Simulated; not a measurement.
```
CELL_PARAMETERS angstrom
      4.06585     0.00000     0.00000
     -2.03293     3.52113     0.00000
      0.00000     0.00000    40.01997
ATOMIC_POSITIONS crystal
  Ge 0.00000 0.00000 0.00004
  Ge 0.00000 0.00000 0.06275
  Ge 0.66667 0.33333 0.08362
  Ge 0.66667 0.33333 0.14584
  Ge 0.33333 0.66667 0.16666
  Ge 0.33333 0.66667 0.22888
  Ge 0.00000 0.00000 0.24975
  Ge 0.00000 0.00000 0.31246
  Ge 0.33333 0.66667 0.33338
  Ge 0.33333 0.66667 0.39609
  Ge 0.00000 0.00000 0.41696
  Ge 0.00000 0.00000 0.47918
  Ge 0.66667 0.33333 0.49999
  Ge 0.66667 0.33333 0.56221
  Ge 0.33333 0.66667 0.58308
  Ge 0.33333 0.66667 0.64579
  Ge 0.66667 0.33333 0.66671
  Ge 0.66667 0.33333 0.72942
  Ge 0.33333 0.66667 0.75029
  Ge 0.33333 0.66667 0.81251
  Ge 0.00000 0.00000 0.83332
  Ge 0.00000 0.00000 0.89554
  Ge 0.66667 0.33333 0.91641
  Ge 0.66667 0.33333 0.97912
```

Method: PBE (plane waves to 420 eV, PAW). No spin–orbit coupling; PBE gaps are too small against experiment. Its k-point mesh 12×12×2, Fermi–Dirac width 0.01 eV.

Task: Which polytype is this, and how does it compare with the cubic form?

Result: Ge 12R (hcch), stacking ACBABACBCBAC, hexagonality 50 %, space group R-3m (a stacking that need not occur in nature); +8.6 meV/atom against 3C, layer spacing over a = 0.8202 (ideal 0.8165), PBE gap 0.00 eV.
